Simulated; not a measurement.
# CsCl-type FeAl

Method: r²SCAN+rVV10 (plane waves, PAW).

Settings: plane-wave cutoff 560 eV, 18×18×18 k mesh, Fermi–Dirac smearing 0.05 eV, no spin polarisation, scalar-relativistic PAW data made under PBE.

Cell (relaxed at this level):

AlFe is modelled in the cubic space group Pm-3m (No. 221), the CsCl type structure, Pearson symbol cP2. Cell: a = 2.8372 Å, b = 2.8372 Å, c = 2.8372 Å, α = 90.00°, β = 90.00°, γ = 90.00°. Al on 1b sees 8 Fe at 2.457 Å and 6 Al at 2.837 Å. Fe on 1a is surrounded by 8 Al at 2.457 Å and 6 Fe at 2.837 Å. (Neighbours: up to the widest gap in distance over summed covalent radii, below 1.35, at either atom.)

```json
{
 "bulk_modulus": "200 GPa",
 "band_gap": "zero (no gap)",
 "pressure derivative B′ of the bulk modulus": "4.2"
}
```

Measured, for comparison: bulk modulus 152 GPa (room temperature, not corrected to a static lattice; as tabulated in Yamada et al. (2019), arXiv:1910.09660). Computed (rounded) less measured: bulk modulus +32 %.

Computed values are for the static lattice.

Cost on a shared machine: very roughly 2.4 core-minutes.
